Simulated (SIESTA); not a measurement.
Input and output of a self-consistent single point for a defect of Rb (1 atoms in the cell) (SIESTA).

Method: SIESTA with LDA PW92, numerical atomic orbitals DZP, PseudoDojo LDA standard norm-conserving potentials (rewritten from UPF to PSML).

The change in words: 2 x 1 x 1 supercell, one Rb atom taken out, nothing relaxed; kgrid.MonkhorstPack: 8 8 8 → 4 8 8. Reference geometry:
```
Rb
1.0
   -2.83347     2.83347     2.83347
    2.83347    -2.83347     2.83347
    2.83347     2.83347    -2.83347
Rb
1
Direct
  0.00000   0.00000   0.00000
```

Reference input (self-consistent single point, DFT, LDA PW92, numerical atomic orbitals DZP, PseudoDojo LDA standard norm-conserving potentials (rewritten from UPF to PSML)): XC.functional = LDA; XC.authors = PW92; potentials = PseudoDojo LDA standard; PAO.BasisSize = DZP; PAO.EnergyShift = 0.01 Ry; MeshCutoff = 350 Ry; kgrid.MonkhorstPack = 8 8 8; OccupationFunction = FD; ElectronicTemperature = 100 meV; MaxSCFIterations = 150; SCF.Mixer.Method = Broyden; SCF.Mixer.Weight = 0.25. This run's input differs from it in these lines:

```diff
@@ -9,7 +9,7 @@
 %endblock ChemicalSpeciesLabel
-LatticeConstant              4.907723 Ang
+LatticeConstant              9.815445 Ang
 %block LatticeVectors
-    -0.577350229    0.577350229    0.577350229
-     0.577350229   -0.577350229    0.577350229
-     0.577350229    0.577350229   -0.577350229
+    -0.577350288    0.577350288    0.577350288
+     0.288675144   -0.288675144    0.288675144
+     0.288675144    0.288675144   -0.288675144
 %endblock LatticeVectors
@@ -17,3 +17,3 @@
 %block AtomicCoordinatesAndAtomicSpecies
-     0.000000000    0.000000000    0.000000000  1
+    -2.833475000    2.833475000    2.833475000  1
 %endblock AtomicCoordinatesAndAtomicSpecies
@@ -26,3 +26,3 @@
 %block kgrid.MonkhorstPack
-    8   0   0  0.0
+    4   0   0  0.0
     0   8   0  0.0
```

Output, abridged:

```
        iscf     Eharris(eV)        E_KS(eV)     FreeEng(eV)     dDmax    Ef(eV) dHmax(eV)
   scf:    1     -737.363719     -736.572857     -736.601706  0.383645 -2.159503  1.924776
   scf:    2     -736.622601     -736.598283     -736.627196  0.017193 -2.204788  1.294896
   scf:    3     -736.634821     -736.618489     -736.647524  0.033040 -2.290691  0.038699
   scf:    4     -736.618549     -736.618521     -736.647559  0.001091 -2.289740  0.012927
   scf:    5     -736.618531     -736.618526     -736.647564  0.000369 -2.285737  0.008107
   scf:    6     -736.618530     -736.618528     -736.647565  0.000242 -2.282454  0.003577
   scf:    7     -736.618529     -736.618528     -736.647565  0.000118 -2.280927  0.001433
   scf:    8     -736.618529     -736.618529     -736.647565  0.000052 -2.280329  0.000543
   scf:    9     -736.618529     -736.618529     -736.647565  0.000016 -2.280146  0.000275
   scf:   10     -736.618529     -736.618529     -736.647565  0.000009 -2.280066  0.000147
SCF Convergence by DM+H criterion
max |DM_out - DM_in|         :     0.0000088487
max |H_out - H_in|      (eV) :     0.0001465555
SCF cycle converged after 10 iterations

Using DM_out to compute the final energy and forces

siesta: E_KS(eV) =             -736.6185

siesta: E_KS - E_eggbox =      -736.6185

siesta: Atomic forces (eV/Ang):
     1    0.000000   -0.000000   -0.000000
   Tot    0.000000   -0.000000   -0.000000
   Max    0.000000
   Res    0.000000    sqrt( Sum f_i^2 / 3N )
   Max    0.000000    constrained

Stress tensor Voigt[x,y,z,yz,xz,xy] (kbar):        4.66        1.65        1.65       -0.49        0.00        0.00
(Free)E + p*V (eV/cell)     -736.9487
Target enthalpy (eV/cell)     -736.6476

siesta: Program's energy decomposition (eV):
siesta: FreeEng =      -736.647565

siesta: Stress tensor (static) (eV/Ang**3):
siesta:     0.002910    0.000000    0.000000
siesta:     0.000000    0.001027   -0.000306
siesta:     0.000000   -0.000306    0.001027

siesta: Cell volume =        181.990259 Ang**3

siesta: Pressure (static):
siesta:                Solid            Molecule  Units
siesta:          -0.00001802         -0.00001802  Ry/Bohr**3
siesta:          -0.00165484         -0.00165484  eV/Ang**3
siesta:          -2.65133803         -2.65133803  kBar
```

The run converged in 10 iterations. Against the reference run the free energy rises by 323 meV/atom. The supercell has lost one of its two atoms, so this is a bcc lattice with half of its sites empty, and the rise isn't the formation energy of an isolated vacancy.

The starting cell has typed, rounded lattice constants, without a prior relaxation at this level. Its lattice was rescaled by up to half a per cent. Values carry the incompleteness of an atom-centred basis.
